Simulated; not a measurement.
Response to strain in KI

Base system: KI in the rock salt structure (space group Fm-3m, No. 225; a = 7.182 Å).

Strains are applied to the cell and any free atomic positions relax.

All numbers come from Kohn–Sham DFT with the PBE functional, run with PAW and 420 eV plane waves, no SOC.

Notes on the quantities. energy relative to the base: free energy F.

| variant | band gap | energy relative to the base | electron mass |
|---|---|---|---|
| base | 3.86 eV | 0 meV/atom | 0.34 mₑ (at Γ) |
| isotropic strain −2.50 % | (withheld) | +9.5 meV/atom | 0.33 mₑ (at Γ) |
| isotropic strain −2.00 % | 3.99 eV | +5.9 meV/atom | 0.33 mₑ (at Γ) |
| isotropic strain −1.50 % | (withheld) | +3.3 meV/atom | 0.33 mₑ (at Γ) |
| isotropic strain −1.00 % | 3.92 eV | +1.4 meV/atom | 0.33 mₑ (at Γ) |
| isotropic strain −0.50 % | 3.89 eV | +0.3 meV/atom | 0.34 mₑ (at Γ) |
| isotropic strain +1.50 % | 3.76 eV | +2.9 meV/atom | 0.35 mₑ (at Γ) |
| isotropic strain +2.00 % | 3.73 eV | +5.1 meV/atom | 0.35 mₑ (at Γ) |
| isotropic strain +2.50 % | (withheld) | +7.8 meV/atom | 0.35 mₑ (at Γ) |
| isotropic strain +3.00 % | 3.67 eV | (withheld) | 0.36 mₑ (at Γ) |

Task: Some entries are withheld; estimate them.

Result: 
- isotropic strain −2.50 %, band gap: 4.03 eV
- isotropic strain −1.50 %, band gap: 3.96 eV
- isotropic strain +2.50 %, band gap: 3.70 eV
- isotropic strain +3.00 %, energy relative to the base: +11 meV/atom

With I present, leaving out spin-orbit coupling can change the band edges. Effective masses come from finite differences of ±0.01 Å⁻¹. Whether these cells are dynamically stable was not tested.
